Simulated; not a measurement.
The reference is TiS$_{2}$ in the CdI2 type structure (space group P-3m1, No. 164; a = 3.4100 Å, c = 5.7407 Å; layered, stacked along the Cartesian z axis).

The other end (x = 1) is SnS₂ in the CdI2 type structure (space group P-3m1, No. 164; layered, stacked along the Cartesian z axis): 23.08 Å³/atom, gap 1.76 eV.

Method: r2SCAN+rVV10, spin-orbit coupling left out.

For the base:

- Shortest interatomic distance: 2.419 Å

It is then changed as follows: a fraction x = 0.667 of the Ti sites is given to Sn, ordered in a cell of 9 atoms (starting symmetry C2/m) and fully relaxed.

Tabulated Pauling electronegativity and covalent radius: Ti 1.54, 1.60 Å; Sn 1.96, 1.39 Å.

Starting cell:

```
TiSn2S6
1.0
   -3.55369     0.00000     0.00000
    1.77684    -3.07758    -5.98264
    0.00000    -6.15517     5.98264
Sn Ti S
2 1 6
Cartesian
  0.00000   0.00000   0.00000
  0.00000  -6.15517   0.00000
 -1.77684  -3.07758   0.00000
 -1.77684  -7.18103   1.46522
  0.00000  -4.10345   1.46522
  0.00000  -4.10345  -4.51742
  0.00000  -2.05172  -1.46522
 -1.77684  -5.12931   4.51742
 -1.77684  -5.12931  -1.46522
```

Task: What does the calculation give for the shortest interatomic distance and mixing energy after the change?

Result: The shortest interatomic distance increases by 0.0373 Å, from 2.419 Å to 2.457 Å; the mixing energy comes out as +0.05 eV/atom (to 0.01 eV only: unlike meshes or grids).

Each cell is one ordered arrangement of few atoms, which overstates ordering effects compared with a random alloy. No phonon test of stability was made. All final runs are without spin polarisation. The zero or small gap of TiS2 can change with the level of theory.
